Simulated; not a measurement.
# Pressure series in SiO2

The reference is SiO₂ as α-cristobalite (space group P4_32_12, No. 96).

```
CELL_PARAMETERS angstrom
      5.03022     0.00000     0.00000
      0.00000     5.03022     0.00000
      0.00000     0.00000     7.01275
ATOMIC_POSITIONS crystal
  Si 0.20224 0.20224 0.00000
  Si 0.29776 0.70224 0.75000
  Si 0.79776 0.79776 0.50000
  Si 0.70224 0.29776 0.25000
  O  0.60125 0.73971 0.67800
  O  0.76029 0.10125 0.42800
  O  0.39875 0.26029 0.17800
  O  0.23971 0.89875 0.92800
  O  0.10125 0.76029 0.57200
  O  0.26029 0.39875 0.82200
  O  0.89875 0.23971 0.07200
  O  0.73971 0.60125 0.32200
```

Cell and atoms are relaxed at each pressure.

Method: PBEsol, PAW, 420 eV (no SOC).

Computed cases, in order: pressure −2 GPa; pressure −1 GPa; 0 GPa (base); pressure 0.3 GPa; pressure 0.7 GPa; pressure 1.5 GPa; pressure 3 GPa; pressure 5 GPa; pressure 7.5 GPa; pressure 10 GPa.

Task: Between which two neighbouring cases does the gap turn between direct and indirect?

Result: Between pressure −2 GPa (5.43 eV, indirect, R → Γ) and pressure −1 GPa (5.50 eV, direct at Γ). The whole series: pressure −2 GPa: 5.43 eV, indirect, R → Γ; pressure −1 GPa: 5.50 eV, direct at Γ; 0 GPa (base): 5.57 eV, direct at Γ; pressure 0.3 GPa: 5.59 eV, direct at Γ; pressure 0.7 GPa: 5.62 eV, direct at Γ; pressure 1.5 GPa: 5.67 eV, direct at Γ; pressure 3 GPa: 5.73 eV, direct at Γ; pressure 5 GPa: 5.79 eV, direct at Γ; pressure 7.5 GPa: 5.82 eV, direct at Γ; pressure 10 GPa: 5.85 eV, direct at Γ.

The turn goes with a change of structure: at −2 GPa the α-cristobalite framework has opened almost fully to the ideal cubic β-cristobalite form (cell 5.278 × 5.278 × 7.464 Å, Si at x = 0.250), while at −1 GPa it is still tilted (Si at x = 0.218). Load acts through the strain it causes; cell and atoms are relaxed under it. No phonon test of stability was made. Competing high-pressure phases were not computed.
